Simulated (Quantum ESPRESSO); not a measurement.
A working Quantum ESPRESSO input for Ta2H (C222, 3 atoms in the cell) (DFT, PBEsol, plane waves, PSlibrary ultrasoft (PBE) pseudopotentials):

```fortran
&CONTROL
 calculation = 'scf'
 prefix = 'run'
 outdir = './tmp'
 pseudo_dir = './'
 tprnfor = .true.
 tstress = .true.
/
&SYSTEM
 ibrav = 9
 celldm(1) = 6.52398843
 celldm(2) = 1.3783647410
 celldm(3) = 1.3829068697
 nat = 3
 ntyp = 2
 ecutwfc = 55
 ecutrho = 330
 occupations = 'smearing'
 smearing = 'cold'
 degauss = 0.0099958
 input_dft = 'pbesol'
/
&ELECTRONS
 conv_thr = 1.0d-9
 mixing_beta = 0.3
/
ATOMIC_SPECIES
Ta   180.9479  Ta.pbe-spn-rrkjus_psl.1.0.0.UPF
H      1.0080  H.pbe-rrkjus_psl.1.0.0.UPF
ATOMIC_POSITIONS {angstrom}
Ta   -0.86308650    1.18964800   -1.26312941
Ta   -0.86308650   -1.18964800   -3.51114359
H     0.00000000    0.00000000    0.00000000
K_POINTS {automatic}
9 9 6  0 0 0
```

The run converged in 10 iterations: free energy E − TS -3825.2237 eV; Fermi level (on the code's own zero) 17.28 eV; pressure -6.89 GPa; largest force (vector length) 0.012 eV/Å. Each of these slips is then made, one at a time:

(1)
```diff
+ nbnd = 14
```

(2)
```diff
+ electron_maxstep = 2
```

(3) At the end of &SYSTEM:
```diff
-/
```

What happens in each case?


(1) Fewer bands than the default (14 instead of 18), which is still enough here. The run converged in 11 iterations, and against the sound input the free energy hardly moves (within 1 meV/atom), the pressure moves little (-6.89 to -6.90 GPa) and the largest force stays at 0.012 eV/Å.

(2) An iteration limit that is too low. The run ended unconverged after 2 iterations.

(3) A namelist without its closing slash. The program stopped before any SCF iteration.
```
Error in routine  read_namelists (1):
bad line in namelist &system: "&ELECTRONS" (error could be in the previous line)
```

The starting cell comes from a database of computed structures (which also holds hypothetical and non-ambient phases and stackings), without a prior relaxation at this level. Its lattice was rescaled by a random factor within 2.5 % of one. Spin polarisation is off. In the base run, with a pressure of about -7 GPa the cell is away from its equilibrium volume at this level.

Left out of this page: 3 runs of the series outside the window shown, repeating another row's setting, or not comparable.
